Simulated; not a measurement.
Base system: BeS in the zinc blende structure (space group F-43m, No. 216; a = 4.869 Å). Axes: x, y, z lie along the cube axes.

Structures relaxed with r2SCAN (PAW, no spin-orbit coupling).

Base:

Simulated powder pattern, Cu Kα1, λ = 1.54056 Å (kinematic, ideal powder, no thermal factors, no anomalous dispersion; the 14 strongest lines at most, above 2 %, up to 2θ = 90°):

| 2θ (°) | I/Imax (%) | hkl |
|---|---|---|
| 31.81 | 100 | (111) |
| 36.89 | 30 | (200) |
| 53.17 | 40 | (220) |
| 63.30 | 34 | (311) |
| 66.47 | 6.1 | (222) |
| 78.52 | 6.3 | (400) |
| 87.20 | 15 | (331) |

After one change:

Simulated powder pattern, Cu Kα1, λ = 1.54056 Å (kinematic, ideal powder, no thermal factors, no anomalous dispersion; the 14 strongest lines at most, above 2 %, up to 2θ = 90°):

```
2θ (°)  I/Imax (%)
------  ----------
31.74          100
36.70           20
37.04         10.0
52.88           13
53.14           26
63.01           23
63.46           11
66.32          6.1
78.06          4.3
78.89          2.1
86.71          4.9
87.12          9.8
89.50          2.9
89.71          2.9
```

### Question
Which change produced these results?
A) biaxial strain +2.00 %, plane normal [001], relaxed out of plane
B) biaxial strain +0.50 %, plane normal [001], relaxed out of plane
C) biaxial strain +2.50 %, plane normal [001], relaxed out of plane
D) biaxial strain +1.50 %, plane normal [001], relaxed out of plane

### Answer
B, biaxial strain +0.50 %, plane normal [001], relaxed out of plane. Its volume per atom is 14.51 Å³ against 14.43 Å³, and its space group is I-4m2 (No. 119).

No phonon test of stability was made.
